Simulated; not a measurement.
Base system: Au in the fcc (Cu type) structure (space group Fm-3m, No. 225; relaxed with 0.1 eV smearing).

```xyz
1
Lattice="0.0000 2.0623 2.0623 2.0623 0.0000 2.0623 2.0623 2.0623 0.0000" Properties=species:S:1:pos:R:3 pbc="T T T"
Au     0.0000     0.0000     0.0000
```

Cartesian axes are those of the cell as printed.

The values are results of r2SCAN, PAW, 500 eV (no spin-orbit coupling), not measurements.

Strains are applied to the cell and any free atomic positions relax. The k-mesh is 27×27×27 with 0.1 eV Fermi-Dirac smearing; shear energies this small depend on both, so the energy is only a rough guide to the shear stiffness of gold.

One change was made to it. Results:

```csv
quantity,base,after
energy relative to the base (free energy F),0 meV/atom,+0.9 meV/atom
shortest interatomic distance,2.916 Å,2.875 Å
"pressure (mean of the normal stresses, compression positive)",0.0 GPa,0.1 GPa
```

Problem. Name the change that was made.
A. tensor shear ε_xy = +1.43 %
B. tensor shear ε_xy = +1.14 %
C. tensor shear ε_xy = +0.86 %
D. tensor shear ε_xy = +0.57 %

Solution. A, tensor shear ε_xy = +1.43 %. For comparison, the shortest interatomic distance in the other runs: tensor shear ε_xy = +1.14 % gives 2.883 Å; tensor shear ε_xy = +0.86 % gives 2.891 Å; tensor shear ε_xy = +0.57 % gives 2.900 Å.

No phonon test of stability was made.
